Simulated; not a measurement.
Results of PBE-D3(BJ) (PAW) for antiferromagnetic (type II) rock-salt FeO.

Run with plane-wave cutoff 500 eV, 16×16×16 k mesh, Fermi–Dirac smearing 0.05 eV, spin-polarised with opposed moments, scalar-relativistic PAW data made under PBE.

Computed at the level's own relaxed cell.

Problem. Predict the volume per atom, magnetic moment (largest site, within a sphere) and lattice constant a (pseudo-cubic).

Solution. 
volume per atom: 9.51 Å³/atom
magnetic moment (largest site, within a sphere): 3.25 μB
lattice constant a (pseudo-cubic): 4.237 Å

The run finds no gap.

Measured, for comparison: equilibrium volume per atom 10.18 Å³/atom, lattice constant a 4.334 Å (temperature not stated, extrapolated to stoichiometric FeO, cubic cell; as tabulated in Kolorenč and Mitas (2008), arXiv:0712.3610). Computed (rounded) less measured: equilibrium volume per atom -6.6 %, lattice constant a -2.2 %.

Note: a distance lies near a switch of the dispersion term, which can move the cell.

Moments are spin moments.

Cost on a shared machine: about 4 core-minutes (a rough figure).

The program is a code for electronic structure.
